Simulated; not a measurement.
**ZnAu: tensor shear ε_xy = +2.00 %**

Start from ZnAu in the CsCl type structure (space group Pm-3m, No. 221; a = 3.1286 Å; relaxed with 0.1 eV smearing). Axes: x, y, z lie along the cube axes.

The change: a pure shear with ε_xy = ε_yx = 0.0200, atoms relaxed at fixed cell.

Computed with PBEsol (plane waves to 420 eV, PAW, without spin-orbit coupling). Settings: 18×18×18 k-points, 0.1 eV Fermi–Dirac smearing.

| quantity | base | changed | shift |
|---|---|---|---|
| volume per atom | 15.31 Å³ | 15.31 Å³ | -0.006 Å³ |
| space group | Pm-3m (No. 221) | Cmmm (No. 65) | – |
| shortest interatomic distance | 2.709 Å | 2.673 Å | -0.036 Å |
| energy relative to the base (free energy F) | 0 meV/atom | +4.4 meV/atom | +4.4 meV/atom |
| pressure (mean of the normal stresses, compression positive) | 0.0 GPa | 0.3 GPa | +0.3 GPa |
| band gap | zero | zero | – |
| stress (xx, yy, zz, yz, xz, xy; compression positive) | – | (0.3, 0.3, 0.3, 0.0, 0.0, -2.3) GPa | – |

Final structure:

```
CELL_PARAMETERS angstrom
      3.12862     0.06257     0.00000
      0.06257     3.12862     0.00000
      0.00000     0.00000     3.12862
ATOMIC_POSITIONS crystal
  Zn 0.50000 0.50000 0.50000
  Au 0.00000 0.00000 0.00000
```

The cells carry an imposed strain or load. Whether these cells are dynamically stable was not tested.

The program is a first-principles code.
